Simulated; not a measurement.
## CoBi3, response to strain

The parent structure is CoBi$_{3}$ (space group Pnma, No. 62; non-magnetic; a cell from a computed database, its experimental status unchecked; made of chains).

```
CELL_PARAMETERS angstrom
      8.73347     0.00000     0.00000
      0.00000     4.02720     0.00000
      0.00000     0.00000    11.46660
ATOMIC_POSITIONS crystal
  Co 0.59088 0.25000 0.97915
  Co 0.40912 0.75000 0.02085
  Co 0.90912 0.75000 0.47915
  Co 0.09088 0.25000 0.52085
  Bi 0.91030 0.25000 0.32441
  Bi 0.08970 0.75000 0.67559
  Bi 0.58970 0.75000 0.82441
  Bi 0.41030 0.25000 0.17559
  Bi 0.79859 0.25000 0.60534
  Bi 0.20141 0.75000 0.39466
  Bi 0.70141 0.75000 0.10534
  Bi 0.29859 0.25000 0.89466
  Bi 0.88205 0.25000 0.90674
  Bi 0.11795 0.75000 0.09326
  Bi 0.61795 0.75000 0.40674
  Bi 0.38205 0.25000 0.59326
```

Cartesian axes are those of the cell as printed.

Strains are applied to the cell and any free atomic positions relax; under biaxial strain the out-of-plane vector relaxes too.

All numbers come from Kohn–Sham DFT with the PBEsol functional, run with PAW and 420 eV plane waves, scalar-relativistic without spin-orbit coupling.

Notes on the quantities. pressure: mean of the normal stresses, compression positive.

| variant | pressure | shortest interatomic distance | space group |
|---|---|---|---|
| base | 0.0 GPa | 2.608 Å | Pnma (No. 62) |
| biaxial strain +1.00 %, plane normal [001], relaxed out of plane | -0.6 GPa | 2.623 Å | Pnma (No. 62) |
| uniaxial strain ε_yy = −3.32 % | 2.0 GPa | 2.560 Å | Pnma (No. 62) |
| tensor shear ε_xz = −2.02 % | 0.1 GPa | 2.604 Å | P2_1/m (No. 11) |

Without a gap, meshes like the base's 5×9×4 leave anisotropic stresses uncertain by several tenths of a GPa, and small strain energies with them. Stability against distortions was not tested. Starting moments died away, wholly or in part, for the base; another magnetic solution may exist. The final runs are not spin-polarised. No dispersion term is included in the PBEsol runs. CoBi3 has a high density of states at the Fermi level and may be magnetic at this level.
